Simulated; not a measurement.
## Response to strain in MoSi2

Base system: MoSi₂ (space group I4/mmm, No. 139; relaxed with 0.1 eV smearing).

```
CELL_PARAMETERS angstrom
     -1.60839     1.60839     3.93729
      1.60839    -1.60839     3.93729
      1.60839     1.60839    -3.93729
ATOMIC_POSITIONS crystal
  Si 0.66492 0.66492 0.00000
  Si 0.33508 0.33508 0.00000
  Mo 0.00000 0.00000 0.00000
```

Strains are applied to the cell and any free atomic positions relax.

Method: Kohn–Sham DFT with the PBE functional, run with PAW and 420 eV plane waves, without spin-orbit coupling.

Candidates:
(a) isotropic strain +1.50 %
(b) isotropic strain +1.00 %
(c) isotropic strain −0.50 %
(d) isotropic strain +2.00 %

Notes on the quantities. energy relative to the base: free energy F.

Problem. Order them by energy relative to the base, lowest first.

Solution. (c) isotropic strain −0.50 % (+2.0 meV/atom), (b) isotropic strain +1.00 % (+7.5 meV/atom), (a) isotropic strain +1.50 % (+17 meV/atom), (d) isotropic strain +2.00 % (+29 meV/atom)

No phonon test of stability was made. All final runs are without spin polarisation.
